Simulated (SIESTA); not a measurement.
SIESTA run on CaPdF₆ (R-3, 8 atoms in the cell): self-consistent single point.

Method of the run: GGA PBEsol with spin-orbit coupling, numerical atomic orbitals DZP, PseudoDojo PBEsol fully relativistic norm-conserving potentials (rewritten from UPF to PSML) (SIESTA 5.4.2).

```yaml
crystal:
  lattice:
    - [2.57050, 1.48408, 4.89179]
    - [-2.57050, 1.48408, 4.89179]
    - [0.00000, -2.96816, 4.89179]
  atoms:
    - { symbol: Ca, position: [0.50000, 0.50000, 0.50000] }
    - { symbol: Pd, position: [0.00000, 0.00000, 0.00000] }
    - { symbol: F, position: [0.38449, 0.06381, 0.78174] }
    - { symbol: F, position: [0.61551, 0.93619, 0.21826] }
    - { symbol: F, position: [0.78174, 0.38449, 0.06381] }
    - { symbol: F, position: [0.21826, 0.61551, 0.93619] }
    - { symbol: F, position: [0.06381, 0.78174, 0.38449] }
    - { symbol: F, position: [0.93619, 0.21826, 0.61551] }
```

Reference input (self-consistent single point, DFT, GGA PBEsol, numerical atomic orbitals DZP, PseudoDojo PBEsol standard norm-conserving potentials (rewritten from UPF to PSML)): XC.functional = GGA; XC.authors = PBEsol; potentials = PseudoDojo PBEsol standard; PAO.BasisSize = DZP; PAO.EnergyShift = 0.01 Ry; MeshCutoff = 400 Ry; kgrid.MonkhorstPack = 4 4 4; OccupationFunction = FD; ElectronicTemperature = 0.05 eV; MaxSCFIterations = 150; SCF.Mixer.Method = Pulay; SCF.Mixer.Weight = 0.25. This run's input differs from it in these lines:

```diff
@@ -1,2 +1,2 @@
-# files in the folder: Ca.psml Pd.psml F.psml (PseudoDojo PBEsol standard)
+# files in the folder: Ca.psml Pd.psml F.psml (PseudoDojo PBEsol fully relativistic)
 SystemName  CaPdF6
@@ -41,2 +41,13 @@
 ElectronicTemperature        0.05 eV
+Spin                         spin-orbit
+%block DM.InitSpin
+  1 0.00 0.00 0.00
+  2 0.00 0.00 0.00
+  3 0.00 0.00 0.00
+  4 0.00 0.00 0.00
+  5 0.00 0.00 0.00
+  6 0.00 0.00 0.00
+  7 0.00 0.00 0.00
+  8 0.00 0.00 0.00
+%endblock DM.InitSpin
```

Log, with long lists cut:

```
        iscf     Eharris(eV)        E_KS(eV)     FreeEng(eV)     dDmax    Ef(eV) dHmax(eV)
   scf:    1    -8690.502749    -8715.518161    -8715.518161  0.810290 -3.892858 20.961846
     spin moment: {S} , |S| = {   -0.00000   -0.00000   -0.00000 }     0.00000
   scf:    2    -8730.678349    -8727.363037    -8727.363037  0.259121 -6.522870  2.053243
     spin moment: {S} , |S| = {    0.00000   -0.00000   -0.00000 }     0.00000
   scf:    3    -8727.475388    -8727.423399    -8727.423399  0.007989 -6.668880  1.444424
     spin moment: {S} , |S| = {    0.00000    0.00000    0.00000 }     0.00000
   [... lines left out ...]
     spin moment: {S} , |S| = {    0.00000    0.00000    0.00000 }     0.00000
   scf:    9    -8727.464756    -8727.464989    -8727.464989  0.000311 -6.713604  0.019605
     spin moment: {S} , |S| = {   -0.00000    0.00000   -0.00000 }     0.00000
   scf:   10    -8727.465123    -8727.464999    -8727.464999  0.000185 -6.713329  0.000134
     spin moment: {S} , |S| = {   -0.00000    0.00000    0.00000 }     0.00000
   scf:   11    -8727.465000    -8727.464999    -8727.464999  0.000003 -6.713364  0.000083
     spin moment: {S} , |S| = {   -0.00000    0.00000   -0.00000 }     0.00000
SCF Convergence by DM+H criterion
max |DM_out - DM_in|         :     0.0000027398
max |H_out - H_in|      (eV) :     0.0000825339
SCF cycle converged after 11 iterations

Using DM_out to compute the final energy and forces

siesta: E_KS(eV) =            -8727.4650

siesta: E_KS - E_eggbox =     -8727.4650

siesta: Atomic forces (eV/Ang):
     1    0.000000   -0.000000   -0.000000
     2    0.000000    0.000000   -0.000000
     3    0.275663   -0.056031   -0.002454
     4   -0.275663    0.056031    0.002454
     5   -0.089310    0.266746   -0.002453
     6    0.089310   -0.266746    0.002453
     7   -0.186355   -0.210716   -0.002455
     8    0.186355    0.210716    0.002455
   Tot   -0.000000    0.000000   -0.000000
   Max    0.275663
   Res    0.140655    sqrt( Sum f_i^2 / 3N )
   Max    0.275663    constrained

   [... lines left out ...]
siesta: FreeEng =     -8727.464999
   [... lines left out ...]
siesta:     0.008750   -0.000000    0.000000
siesta:     0.000000    0.008750    0.000000
siesta:     0.000000    0.000000    0.002369

siesta: Cell volume =        111.968452 Ang**3

siesta: Pressure (static):
siesta:                Solid            Molecule  Units
siesta:          -0.00007213         -0.00013501  Ry/Bohr**3
siesta:          -0.00662313         -0.01239627  eV/Ang**3
siesta:         -10.61142402        -19.86102176  kBar
```

The run converged in 11 iterations. Against the reference run the pressure hardly changes (-1.04 to -1.06 GPa), the largest force hardly changes (0.280 to 0.281 eV/Å) and the gap on the mesh hardly changes (2.058 to 2.051 eV). The full log also holds: “initDM: WARNING: atom 1 has a closed-shell and cannot be polarized”.

The starting cell comes from a database of computed structures (which also holds hypothetical and non-ambient phases and stackings), without a prior relaxation at this level. Values carry the incompleteness of an atom-centred basis. The basis of the alkali or alkaline-earth atoms may lack their empty d shell, which can raise the gap.

Cost on one core of a shared machine: roughly 50 s.
